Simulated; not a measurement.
## NiGe (0 1 0) on silicon (1 1 0) (film strained to the substrate, started from cuts of the bulks and a machine-learned relaxation; slabs Si48 and Ni24Ge24, both on formula)

A periodic stack without vacuum, NiGe (0 1 0) on silicon (1 1 0) (film strained to the substrate, started from cuts of the bulks and a machine-learned relaxation; slabs Si48 and Ni24Ge24, both on formula): substrate slab Si48, film Ni24Ge24, surface cells [[0, 3], [-1, 0]] and [[0, 2], [-1, 0]], film strained by -0.7 and +1.5 %, outermost planes Si/Si and GeNi/GeNi as cut, which need not be the usual terminations.

The start was prepared with a machine-learned potential, and the result is one local minimum, with the in-plane cell held and forces under 0.04 eV/Å; the film can end far from its bulk form.

Level of theory: PBE (plane waves to 420 eV, PAW). Spin–orbit coupling is left out; the runs are not spin-polarised; PBE gaps are too small against experiment. Its k-point mesh 3×5×1, Fermi–Dirac width 0.05 eV.

interface area: 63.5 Å²
period: 26.17 Å
heights between the nearest atoms of the two slabs at the two interfaces: 1.27 and 1.26 Å
Ni–Si contacts across the interfaces within 1.22 times the sum of covalent radii: 12, mean 2.37 Å
Ge–Si contacts across the interfaces within 1.22 times the sum of covalent radii: 8, mean 2.48 Å
hole barrier (PBE): 0.23 eV
electron barrier (PBE): 0.38 eV

```xyz
96
Lattice="11.6036 0.0006 -0.0416 0.0000 5.4694 0.0822 1.5191 0.8563 26.1767" Properties=species:S:1:pos:R:3 pbc="T T T"
Si     1.0715     3.1393     2.9168
Si     4.8268     3.1685     2.8725
Si     8.7442     3.1052     2.9777
Si     2.9695     1.7092     2.8289
Si     6.7606     1.8320     2.8921
Si    10.7188     1.8222     2.9771
Si     3.0628     6.0669     0.7599
Si     6.7104     5.9434     1.0700
Si    10.6212     5.9690     1.1517
Si     4.9343     4.3888     0.8349
Si     8.6979     4.6474     1.2324
Si     0.5490     4.1898     0.8639
Si     8.7456     3.0869     6.7643
Si     1.0161     3.0843     6.7945
Si     4.8758     3.0916     6.7673
Si    10.6869     1.7188     6.7592
Si     2.9466     1.7251     6.7618
Si     6.8057     1.7211     6.7262
Si    10.6894     5.8328     4.9055
Si     2.9372     5.8595     4.8830
Si     6.7850     5.8545     4.8519
Si     1.0276     4.4829     4.8775
Si     4.8499     4.4845     4.8447
Si     8.7316     4.5025     4.8700
Si     4.8712     3.0316    10.6448
Si     8.7685     3.0128    10.6054
Si     1.0496     3.0322    10.6767
Si     6.8118     1.6802    10.5745
Si    10.7173     1.6639    10.6251
Si     2.9609     1.6555    10.6372
Si     6.8129     5.7954     8.7196
Si    10.6945     5.7943     8.7524
Si     2.9509     5.7897     8.7585
Si     8.7544     4.4281     8.7116
Si     1.0213     4.4235     8.7533
Si     4.8805     4.4292     8.7265
Si     0.9724     3.1300    14.6896
Si     5.3563     3.3332    14.6584
Si     8.8232     2.8702    14.2440
Si     2.8518     1.4579    14.7600
Si     6.8933     1.5603    14.3268
Si    10.8054     1.5680    14.4014
Si     2.9310     5.8097    12.6937
Si     6.7863     5.6951    12.5080
Si    10.7413     5.6828    12.5816
Si     4.8268     4.3775    12.6058
Si     8.7594     4.4092    12.4978
Si     1.0729     4.3493    12.6492
Ni     2.5430     1.5790    18.3994
Ni     8.4419     1.4957    18.1105
Ni     4.9146     1.5462    16.0276
Ni    10.7834     1.3767    16.6850
Ni     5.4687     4.2144    16.7098
Ni    11.4504     4.1416    16.5009
Ni     1.9559     4.3538    18.3285
Ni     7.7475     4.2333    18.2163
Ge     6.1550     2.4143    18.0970
Ge    11.9806     2.6165    18.2658
Ge     1.3989     0.3904    16.4225
Ge     7.1522     0.3408    16.3852
Ge     3.3001     3.2048    16.7432
Ge     9.2027     3.1892    16.5621
Ge     4.2471     5.5517    18.1392
Ge    10.0433     5.1633    18.2158
Ni     2.6134     1.4702    21.6640
Ni     8.4156     1.5194    21.7161
Ni     4.8220     1.4548    19.9577
Ni    10.6272     1.4128    19.8501
Ni     5.5078     4.1788    19.7302
Ni    11.2989     4.1543    20.0413
Ni     1.9307     4.2163    21.9653
Ni     7.7438     4.2484    21.6100
Ge     6.1281     2.5728    21.5681
Ge    11.8965     2.4744    21.6997
Ge     1.3130     5.8309    20.1255
Ge     7.1417     5.9242    19.9532
Ge     3.2004     3.2248    20.0663
Ge     9.0100     3.1181    19.9269
Ge     4.2363     5.1659    21.6298
Ge    10.0333     5.2842    21.7229
Ni     2.5107     1.3729    25.5993
Ni     8.2578     1.5564    24.8832
Ni     4.8969     1.3508    23.2016
Ni    10.5965     1.4348    23.4617
Ni     5.4786     4.0415    23.3751
Ni    11.2903     4.1636    23.4328
Ni     1.9594     4.1759    24.9856
Ni     7.5840     4.2606    25.1485
Ge     6.0408     2.5349    25.2015
Ge    11.8810     2.5817    25.1897
Ge     1.2771     5.9808    23.5986
Ge     7.0603     5.7843    23.3846
Ge     3.1904     2.8404    23.5647
Ge     8.9951     3.2398    23.4323
Ge     4.1182     5.2061    24.9330
Ge     9.8321     5.2107    25.0877
```
